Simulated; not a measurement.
**(GaSb)n/(InAs)m (001) superlattices, zinc blende type**

Atoms and period relaxed at a fixed in-plane lattice; gaps are between the highest filled and lowest empty levels on a coarse k-mesh and a few listed points. PBE closes the gap of InAs, and bands can cross between the sampled points, so values this small don't show that a superlattice has a true gap, nor rank them. Materials are held in the type named, stable or not.

Computed with PBE (plane waves to 420 eV, PAW). Scalar-relativistic, without spin–orbit coupling; with elements this heavy it can move edges by tenths of an eV.

```tsv
n/m	in-plane lattice	period (Å)	PBE gap on sampled k-points (eV)
(1) 2/2	GaSb	12.37	0.06
(2) 2/6	GaSb	24.66	0.03
(3) 3/1	GaSb	12.39	0.03
(4) 3/11	GaSb	43.13	0.00
(5) 4/2	GaSb	18.57	0.06
(6) 4/4	GaSb	24.71	0.04
(7) 6/6	GaSb +2 %	36.34	0.01
(8) 6/6	GaSb -2 %	37.77	0.01
(9) 1/1	InP	6.44	0.02
(10) 2/12	InP	44.94	0.00
(11) 6/8	InP	44.95	0.00
(12) 7/1	InP	25.69	0.01
(13) 6/6	InP +1 %	38.20	0.01
(14) 6/6	InP -1 %	…	0.02
```

What belongs in the gaps?


- (14) 6/6, period (Å): 38.87
